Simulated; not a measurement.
Given:

```
CuAu
1.0
    2.84057     0.00000     0.00000
    0.00000     2.84057     0.00000
    0.00000     0.00000     3.59843
Cu Au
1 1
Direct
  0.50000   0.50000   0.50000
  0.00000   0.00000   0.00000
```

No spin polarisation.

The values are results of r2SCAN (plane waves to 500 eV, PAW, spin-orbit coupling left out), not measurements. k-mesh 20×20×16 (Γ-centred); smearing 0.1 eV (Fermi–Dirac).

### Question
Predict the in-plane stress, band gap and space group.

### Answer
The mean in-plane stress (compression positive) is +0.3 GPa, the band gap is zero and the space group comes out as P4/mmm (No. 123).

The cells carry an imposed strain or load. Whether these cells are dynamically stable was not tested. All final runs are without spin polarisation. The cell was made from CuAu (space group P4/mmm, No. 123) by this change: biaxial strain −0.44 %, plane normal [001], relaxed out of plane.

The program is an electronic-structure code.
